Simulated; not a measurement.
BAs, point defects

Base system: a 24-atom supercell of BAs in the zinc blende structure (space group F-43m, No. 216; a = 4.809 Å) at its relaxed geometry.

One neutral defect a cell, atoms relaxed at fixed cell.

Calculations: unnamed code, PBE, PAW, cutoff 420 eV, spin-orbit coupling left out.

| case | largest displacement of a host atom from its site in the perfect cell | pressure | total moment of the cell |
|---|---|---|---|
| perfect supercell | – | 0.0 GPa | – |
| As interstitial (started 1.96 Å from the nearest host atom), symmetric start | 0.35 Å | 11.5 GPa | 0.0 μB |
| Ru on a B site, symmetric start | 0.20 Å | 6.0 GPa | 0.0 μB |
| H interstitial (started 2.08 Å from the nearest host atom) | 0.02 Å | 1.1 GPa | (withheld) |
| B vacancy, symmetric start | 0.03 Å | -0.4 GPa | 0.0 μB |
| B interstitial (started 2.08 Å from the nearest host atom) | 0.17 Å | (withheld) | 0.0 μB |

Problem. Complete the table.

Solution. 
- H interstitial (started 2.08 Å from the nearest host atom), total moment of the cell: 1.0 μB
- B interstitial (started 2.08 Å from the nearest host atom), pressure: 3.6 GPa

In so small a cell the defect repeats every few ångströms: this is an ordered compound, not a dilute defect. The mesh was chosen for an insulator and is coarse for the gapless cases, which include every defect here with an odd number of electrons and no moment: As interstitial, Ru on a B site, B vacancy and B interstitial. Defects with a symmetric start kept the site's symmetry and may sit on a saddle; the others started slightly shaken. Starting moments died away, wholly or in part, for As interstitial (started 1.96 Å from the nearest host atom), Ru on a B site, B vacancy and B interstitial (started 2.08 Å from the nearest host atom); another magnetic solution may exist.
